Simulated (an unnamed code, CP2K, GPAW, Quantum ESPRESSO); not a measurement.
## One structure in several programs: In₂Ni₃S₂ (R-3m, 7 atoms in the cell)

Self-consistent single point.

```xyz
7
Lattice="2.7348 1.5789 4.5709 -2.7348 1.5789 4.5709 0.0000 -3.1579 4.5709" Properties=species:S:1:pos:R:3 pbc="T T T"
In     0.0000     0.0000     6.8563
In     0.0000     0.0000     0.0000
Ni     1.3674     0.7895     2.2854
Ni    -1.3674     0.7895     2.2854
Ni     0.0000    -1.5789     2.2854
S      0.0000     0.0000     9.9153
S      0.0000     0.0000     3.7973
```

All programs got the same cell, k-point mesh and kind of occupations (in the unnamed code's words: kpoints.mp_grid.grid = 5 5 5; scf.occupations.method = fermi_dirac; scf.occupations.width = 0.01 Ry); potentials, basis and cutoffs are each program's usual ones.

```
code                                                                                             model  pressure (GPa)  largest force (eV/Å)  k-points       cutoff
----------------  ------------------------------------------------------------------------------------  --------------  --------------------  --------  -----------
Quantum ESPRESSO                                        LDA (PZ), PSlibrary PAW (LDA) pseudopotentials          -11.09                 0.848        19        50 Ry
CP2K              LDA (Pade form), GPW, DZVP-MOLOPT-SR-GTH basis, GTH-PADE potentials (GTH_POTENTIALS)          -10.21                 0.755        63  grid 600 Ry
unnamed                                                            LDA (PW92), PAW files made with PBE          -10.33                 0.913        19      30.9 Ry
GPAW                                     LDA (Perdew-Wang 92), GPAW PAW datasets LDA (gpaw-data 1.0.1)          -10.16                 0.844        19       850 eV
```

The spread over the programs that give each value: pressure within 0.93 GPa; largest force within 0.158 eV/Å.

The starting cell comes from a database of computed structures (which also holds hypothetical and non-ambient phases and stackings), without a prior relaxation at this level. Its lattice was rescaled by a random factor within 2.5 % of one. On the unnamed code's run: Spin polarisation is off, so a magnetic state, if there is one, cannot be reached. In the base run, with a pressure of about -10 GPa the cell is away from its equilibrium volume at this level.

Task: Why do the programs differ, and what cannot be compared?

Result: Differences of this kind can come from the potentials, where these differ, and from what each basis and cutoff leave unconverged. The valence holds different numbers of electrons (Quantum ESPRESSO 68, CP2K 92, the unnamed code 92, GPAW 86). The zero of total energies and Fermi levels follows the potentials and each program's conventions, so they are not compared here. CP2K uses small atom-centred bases, whose incompleteness enters pressures, forces and empty levels differently from a plane-wave cutoff. The unnamed code's pressure is given at a fixed set of plane waves, as the other plane-wave codes print theirs; with its correction for the finite basis it is -10.28 GPa. The smearing widths are practically the same, so they do not explain the differences. The same LDA comes in different parametrisations, which differ slightly. The programs reduce the same mesh by symmetry to different extents, which changes the work and not the result. In the force vectors, CP2K (by 0.093) lies more than 0.08 eV/Å from the median of the plane-wave programs.

Left out of this page: ABINIT (failed or unconverged).

Keys are those of the unnamed code.
